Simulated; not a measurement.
Troubleshooting the program: a failed run on ZrGeTe (P4/nmm, 6 atoms in the cell). The aim is a self-consistent single point with DFT, r2SCAN, plane waves, default PAW files made with PBE.

Cell that was meant: a = 4.7927 Å, b = 4.7927 Å, c = 8.4497 Å, α = 90.00°, β = 90.00°, γ = 90.00°.

Part of the input:

Input:
```yaml
  pseudopotentials: { kind: paw }
scf:
  occupations: { method: fermi_dirac, width: 0.1 eV }
  max_iter: 2
output:
  forces: true
  eigenvalues: true
```

Output, abridged:

```
SCF iter   1: F=—  HF=-30985.103211 eV  |F-HF|=—  |Δ(HF+E_count)|=         —  Δρ=1.11e-2  dr2=6.99e-1  dr2_τ=3.20e-2  ethr=1.77e-3  ⟨swp⟩=6.1  Hψ=5663  notcnv=0
all-band conjugate gradients solve this SCF's bands
preconditioner: auto → LDOS
SCF iter   2: F=—  HF=-30985.063391 eV  |F-HF|=—  |Δ(HF+E_count)|=   3.98e-2  Δρ=5.52e-3  dr2=1.10e-1  dr2_τ=3.06e-2  ethr=8.33e-4  ⟨swp⟩=5.4  Hψ=4366  notcnv=0
Error: did not converge after 2 iterations: dr2 = 1.10e-1 (threshold 1.00e-7), under the density mixer `msr1`, which `scf.mixing.algorithm: auto` chose by the deck's other keys (type `scf.mixing.algorithm: msr1` to keep it); raise `scf.max_iter`, which need not help a stalled SCF, or adjust the mixing (`scf.mixing`) or, under a smearing, its width (`scf.occupations.width`, in either direction: another width is another result); this SCF holds its density and magnetisation to the symmetry operations that it keeps, and cannot end on a state that breaks one of them: if the state sought breaks one, re-run with `crystal.symmetry.detect: false`, without `crystal.symmetry.time_reversal: [...]
```

What is wrong, and how is it fixed?

The fault is an iteration limit that is too low. The loop is cut before its threshold is met, so whatever is printed at the end is not self-consistent. To fix it, raise the limit, or leave it to the default. The run ended unconverged after 2 iterations.

The sound input it was made from differs as follows (other fixes are possible):
```diff
-  max_iter: 2
```

With that input, the run converged in 8 iterations: free energy E − TS (on the zero of these files) -30985.0492 eV; Fermi level (on the code's own zero) 7.39 eV; pressure -12.34 GPa; largest force (vector length) 0.995 eV/Å (DFT, r2SCAN, plane waves, default PAW files made with PBE).

On the sound input: the starting cell was generated: these elements placed on a structure prototype, without a prior relaxation; it need not be a known phase or ordering of this composition. Spin-orbit coupling is off. With a pressure of about -12 GPa the cell is away from its equilibrium volume at this level. The program's pressure includes its estimate of the finite-basis (Pulay) stress. Without a gap this mesh is coarse (it stands for a supercell whose shortest vector is 17 Å).
